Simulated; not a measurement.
The parent structure is AlP in the zinc blende structure (space group F-43m, No. 216; a = 5.479 Å). Axes: x, y, z lie along the cube axes.

Modification: uniaxial stress, 1 GPa compression along x, with the cell and atoms free to relax against it.

The values are results of DFT with r2SCAN, PAW potentials and a 500 eV plane-wave cutoff, no spin-orbit coupling, not measurements.

Give the band edges at the high-symmetry points of the new zone, measured from its valence-band maximum.


```tsv
point	valence edge (eV)	conduction edge (eV)
Γ	0.00	3.89
X	-2.18	1.90
P	-2.91	4.75
N	-0.78	3.24
M	-2.29	1.82
S	-1.93	2.65
S₀	-1.93	2.65
R	-2.91	4.58
G	-2.91	4.58
```

The gap is 1.82 eV, indirect, Γ → M.

Load acts through the strain it causes; cell and atoms are relaxed under it. Beyond what the load breaks, stability against distortions was not tested. Labels are those of the standard path for the cell's own space group.
